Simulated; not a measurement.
For HfSi (model structure, started from the NbAs type, I4₁md, No. 109, 4 atoms in the cell), PBEsol (PAW) gives:

equilibrium lattice constant a: 3.349 Å
lattice parameter c: 13.641 Å
cohesive energy: 6.29 eV/atom

Question: What does PBE-D3(BJ) (PAW) give for the same quantities?

Answer: 
- lattice constant a: 3.360 Å (rises by 0.3 %)
- lattice parameter c: 13.587 Å (decreases by 0.4 %)
- cohesive energy: 6.15 eV/atom (shrinks by 0.14 eV/atom)

Changes are worked out from the printed values.

Unless a cell is named, each level is at its own relaxed cell (PBEsol 19.12, PBE-D3(BJ) 19.17 Å³/atom).

Levels without +SOC leave out spin–orbit coupling, which shifts energies and cells of such heavy elements.

The program's density-functional and Hartree–Fock values are scalar-relativistic unless marked +SOC, with PAW data made under PBE.

A model structure was made by putting elements into a prototype or built by hand; it is no filed structure, need not be a known phase, and can be a saddle point held by its symmetry.
